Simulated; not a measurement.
Input and output of a self-consistent single point for W (Im-3m, 1 atom in the cell) (unnamed code).

Method of the run: PBE with spin-orbit coupling, PAW files (plane waves; the unnamed code).

```
CELL_PARAMETERS angstrom
     -1.54587     1.54587     1.54587
      1.54587    -1.54587     1.54587
      1.54587     1.54587    -1.54587
ATOMIC_POSITIONS crystal
  W  0.00000 0.00000 0.00000
```

Reference input (self-consistent single point, DFT, PBE, plane waves, PAW files): kpoints.mp_grid.grid = 12 12 12; hamiltonian.xc = pbe; hamiltonian.pseudopotentials = {kind: paw} (an earlier, softer set of the program's PAW files); scf.occupations.method = fermi_dirac; scf.occupations.width = 0.1 eV. This run's input differs from it in these lines:

Unnamed-code input:
```diff
@@ -11,3 +11,6 @@
   xc: pbe
-  pseudopotentials: { paw: { folder: ./paw }, kind: paw }
+  pseudopotentials: { paw: { folder: ./paw }, kind: paw_fr }
+magnetization:
+  noncollinear: true
+  spin_orbit: true
 scf:
```

Log, with long lists cut:

```
SCF iter   1: F=—  HF=-10410.676738 eV  |F-HF|=—  |Δ(HF+E_count)|=         —  Δρ=6.46e-2  dr2=5.13e-1  dr2_m=0.00e0 (ungated)  ethr=3.10e-3  |M|=0.00e0 ∫|m|=0.00e0 μB  |m|>n=0.0e0 m-floor=0.0e0 τ_xc=0.0e0  β_m=0.30  ⟨swp⟩=6.1  Hψ=4071  notcnv=0  defer=4
all-band conjugate gradients solve this SCF's bands
preconditioner: auto → none
   [... lines left out ...]
SCF iter   5: F=—  HF=-10410.485673 eV  |F-HF|=—  |Δ(HF+E_count)|=   3.99e-5  Δρ=6.84e-5  dr2=1.18e-7  dr2_m=0.00e0 (ungated)  ethr=6.26e-7  |M|=0.00e0 ∫|m|=0.00e0 μB  |m|>n=0.0e0 m-floor=0.0e0 τ_xc=0.0e0  β_m=0.81  ⟨swp⟩=2.2  Hψ=1127  notcnv=0  defer=138
SCF iter   6: F=-10410.485673 eV  HF=-10410.485673 eV  |F-HF|=6.89e-10  |Δ(HF+E_count)|=   1.03e-7  Δρ=5.14e-6  dr2=2.26e-9  dr2_m=0.00e0 (ungated)  ethr=7.14e-10  |M|=0.00e0 ∫|m|=0.00e0 μB  |m|>n=0.0e0 m-floor=0.0e0 τ_xc=0.0e0  ⟨swp⟩=7.2  Hψ=3486  notcnv=0
SCF 1 converged in 6 iterations: F = -10410.485673 eV  dr2 = 2.26e-9
Magnetization: |M| = 0.0000 μB,  M = (+0.0000, +0.0000, +0.0000) μB
Absolute magnetization: 0.0000 μB (∫|m|)
  site 0: m = (+0.0000, +0.0000, +0.0000) μB, |m| = 0.0000 μB  (R = 1.10 Å)
Free energy (F): -10410.485673 eV
Internal energy: -10410.470352 eV  (E = F + TS)
E sigma→0 (E₀):  -10410.478012 eV
Entropy (-TS):   -0.015322 eV (-15.322 meV/atom)
Fermi energy:    24.240735 eV
--- Forces (eV/Å), atoms counted from 1 ---
  atom   1  W      0.00000000    -0.00000000     0.00000000
--- Stress (GPa, compression-positive) ---
       32.469987      -0.000000      -0.000000
       -0.000000      32.469987      -0.000000
        0.000000      -0.000000      32.469987
  P = ⅓ Tr σ = 32.4700 GPa (324.700 kbar)
  The stress holds the Pulay correction. Without it, at fixed plane waves, as pw.x and ABINIT print it: P = 32.3223 GPa
```

The run converged in 6 iterations. Against the reference run the pressure goes from 31.75 to 32.47 GPa.

The starting cell has typed, rounded lattice constants, without a prior relaxation at this level. Its lattice was rescaled by a random factor within 2.5 % of one. With a pressure of about 32 GPa the cell is away from its equilibrium volume at this level. The unnamed code's pressure includes its estimate of the finite-basis (Pulay) stress.
